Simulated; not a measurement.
Several settings converged on YSF (P4/nmm, 6 atoms in the cell)

```
YSF
1.0
    3.79185     0.00000     0.00000
    0.00000     3.79185     0.00000
    0.00000     0.00000     6.86080
Y S F
2 2 2
Direct
  0.00000   0.50000   0.22723
  0.50000   0.00000   0.77277
  0.00000   0.50000   0.64557
  0.50000   0.00000   0.35443
  0.00000   0.00000   0.00000
  0.50000   0.50000   0.00000
```

Base method: LDA (PW92), default PAW files made with PBE (plane waves).

Base settings: basis.ecutwfc = 30.9 Ry; kpoints.mp_grid.grid = 7 7 4; hamiltonian.xc = lda; hamiltonian.pseudopotentials = {kind: paw} (the program's default PAW files); scf.occupations.method = fixed.

**The force threshold of a relaxation**

On YSF (P4mm, 6 atoms in the cell): one atom moved by 0.15 angstrom.

In this ladder: relax = atoms.

The mesh stays at the base's, so the ladder's end is converged at best in this setting alone.

Only quantities that move along the ladder and can be compared are tabulated.

```tsv
relax.f_tol	largest force left (eV/Å)	relaxation steps
0.2 eV/Å	0.0316	4
0.05 eV/Å	0.0322	5
0.02 eV/Å	0.0006	5
0.005 eV/Å	0.0007	6
0.001 eV/Å	0.0008	6
```

Coarsest relax.f_tol that holds the largest force left within 0.01 eV/Å of the last step, with all finer ones: 0.02 eV/Å; the step before is off by 0.031 eV/Å.

**The dielectric constant against shifted meshes**

In this ladder: kpoints.mp_grid.shift = 0.5 0.5 0.5; dielectric = true; dielectric.field_mesh = kpoints.

Only quantities that move along the ladder and can be compared are tabulated.

| kpoints.mp_grid.grid | largest Born charge (mean of the diagonal) (e) | mean ε∞ |
|---|---|---|
| 3 3 2 | 3.837 | 5.671 |
| 5 5 3 | 3.878 | 5.938 |
| 7 7 4 | 3.886 | 5.992 |
| 10 10 6 | 3.887 | 6.006 |
| 13 13 7 | 3.887 | 6.008 |

Coarsest kpoints.mp_grid.grid that holds the largest Born charge (mean of the diagonal) within 0.01 e of the last step, with all finer ones: 5 5 3; the step before is off by 0.050 e.

Coarsest kpoints.mp_grid.grid that holds the mean ε∞ within 0.2 of the last step, with all finer ones: 5 5 3; the step before is off by 0.34.

On the base run: the starting cell comes from a database of computed structures (which also holds hypothetical and non-ambient phases and stackings), without a prior relaxation at this level. Its lattice was rescaled by up to half a per cent. In the base run, with a pressure of about -8 GPa the cell is away from its equilibrium volume at this level.

Keys are those of the program.
